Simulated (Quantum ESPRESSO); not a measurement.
Input and output of a self-consistent single point for MgAl₃ (P6_3/mmc, 8 atoms in the cell) (Quantum ESPRESSO).

Level of theory: LDA (PZ), GBRV 1.5 ultrasoft (LDA) pseudopotentials (plane waves; Quantum ESPRESSO 7.5).

```xyz
8
Lattice="5.8487 0.0000 0.0000 -2.9244 5.0651 0.0000 0.0000 0.0000 4.6663" Properties=species:S:1:pos:R:3 pbc="T T T"
Mg     0.0000     3.3768     3.4997
Mg     2.9244     1.6884     1.1666
Al     1.4141     0.8164     3.4997
Al     1.5103     4.2487     1.1666
Al     0.0000     1.6329     1.1666
Al     2.9244     3.4323     3.4997
Al     4.4346     0.8164     3.4997
Al    -1.5103     4.2487     1.1666
```

Reference input (self-consistent single point, DFT, LDA (PZ), plane waves, GBRV 1.5 ultrasoft (LDA) pseudopotentials): ecutwfc = 40 Ry; ecutrho = 200 Ry; occupations = smearing; smearing = cold; degauss = 0.019992 Ry; potentials = {Mg: mg_lda_v1.4.uspp.F.UPF, Al: al_lda_v1.uspp.F.UPF}; K_POINTS = automatic 5 5 6 0 0 0; conv_thr = 1e-09 Ry. This run's input differs from it in these lines:

```diff
@@ -18,3 +18,3 @@
  smearing = 'cold'
- degauss = 0.019992
+ degauss = 0.0018375
 /
```

Output (repeated stretches shortened):

```
     Self-consistent Calculation

     iteration #  1     ecut=    40.00 Ry     beta= 0.70

     Threshold (ethr) on eigenvalues was too large:
     Diagonalizing with lowered threshold

     total energy              =    -289.91067757 Ry
     estimated scf accuracy    <       0.23306480 Ry

     iteration #  2     ecut=    40.00 Ry     beta= 0.70

     total energy              =    -289.95076730 Ry
     estimated scf accuracy    <       0.10552886 Ry

     iteration #  3     ecut=    40.00 Ry     beta= 0.70

     total energy              =    -289.97705463 Ry
     estimated scf accuracy    <       0.01357046 Ry

   [... 3 blocks of this kind left out ...]

     iteration #  7     ecut=    40.00 Ry     beta= 0.70

     total energy              =    -289.97963328 Ry
     estimated scf accuracy    <          2.8E-09 Ry

     iteration #  8     ecut=    40.00 Ry     beta= 0.70
     End of self-consistent calculation

     the Fermi energy is     7.3709 ev

!    total energy              =    -289.97963328 Ry
     estimated scf accuracy    <          4.1E-10 Ry
     smearing contrib. (-TS)   =      -0.00003241 Ry
     internal energy E=F+TS    =    -289.97960087 Ry

     convergence has been achieved in   8 iterations

     Forces acting on atoms (cartesian axes, Ry/au):

     atom    1 type  1   force =     0.00000000    0.00000000    0.00000000
     atom    2 type  1   force =     0.00000000    0.00000000    0.00000000
     atom    3 type  2   force =    -0.00197989   -0.00114309    0.00000000
     atom    4 type  2   force =     0.00197989    0.00114309   -0.00000000
     atom    5 type  2   force =    -0.00000000   -0.00228618    0.00000000
   [... lines left out ...]

     Total force =     0.005600     Total SCF correction =     0.000021

          total   stress  (Ry/bohr**3)                   (kbar)     P=       -7.61
  -0.00012505   0.00000000   0.00000000          -18.40        0.00        0.00
   0.00000000  -0.00012505  -0.00000000            0.00      -18.40       -0.00
   0.00000000  -0.00000000   0.00009486            0.00       -0.00       13.95

   JOB DONE.
```

The run converged in 8 iterations. Against the reference run the free energy stays essentially unchanged (within 1 meV/atom), the pressure stays near -0.76 GPa while the zz stress (positive for compression) goes from 1.71 to 1.40 GPa and the largest force goes from 0.094 to 0.059 eV/Å. The k-mesh was held at 5×5×6, which is coarse for so narrow a smearing in a metal, so these changes can include k-point sampling error, and the narrower width isn't necessarily closer to the converged result.

The starting cell comes from a database of computed structures (which also holds hypothetical and non-ambient phases and stackings), without a prior relaxation at this level.

Cost on one core of a shared machine: roughly 40 s.
